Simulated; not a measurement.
**KZnF3: energy against strain**

KZnF3 (cubic perovskite, Pm-3m, 14.063 Å³/atom at rest) under an equal strain ε in the (001) plane with the normal axis free, as in a coherent film. PBE in a plane-wave DFT program (PAW, default set), 420 eV, 8×8×8 Γ-centred mesh, Fermi-Dirac smearing 0.05 eV; ions are relaxed within the symmetry of each cell.

Here s stands for strain and y for E less E0.

| strain (%) | E less E0 (meV/atom) |
|---|---|
| -1.20 | 1.68 |
| -0.60 | 0.42 |
| 0.00 | 0.00 |
| 0.60 | 0.39 |
| 1.20 | 1.51 |
| 3.00 | ? |

The 5 complete rows are fitted with a parabola, y against s. Least squares gives y = 0.004 - 0.0617·s + 1.1052·s². Residuals (row less fit): 0.010, -0.019, -0.004, 0.025, -0.011; standard error 0.025 (degrees of freedom: 2). Twice the quadratic coefficient over the volume, 2 × 1.1052 meV × 10⁴ × 0.1602 / 14.063 Å³, is twice the biaxial elastic modulus of this plane = 252 ± 4 GPa.

### Question
What does the fit predict for y at s = 3.00, and how far is the calculated value from it?

### Answer
y = 0.004 - 0.0617 × 3.0 + 1.1052 × 3.0² = 9.766 meV/atom. The calculation gives 8.87 meV/atom, 0.896 meV/atom below the prediction (10.1 % of the range of y in the table). The row lies outside the fitted rows, so this is an extrapolation. From the scatter of the fitted rows alone, a prediction at this place has a standard error of 0.161 meV/atom, so the miss is 5.6 times that.

One order more, fitted to all 11 runs of the series, follows each within 0.01, so the miss is the next term of a smooth law. The primitive cell can neither tilt nor turn polar against its symmetry, as such crystals can under strain. Rows are the converged runs of the series near zero and its far end; series whose fitted rows scatter by over a few per cent of the range, as at a crossing or softening among them, aren't shown in this form. Most that stay on the fit to the last digits aren't either.
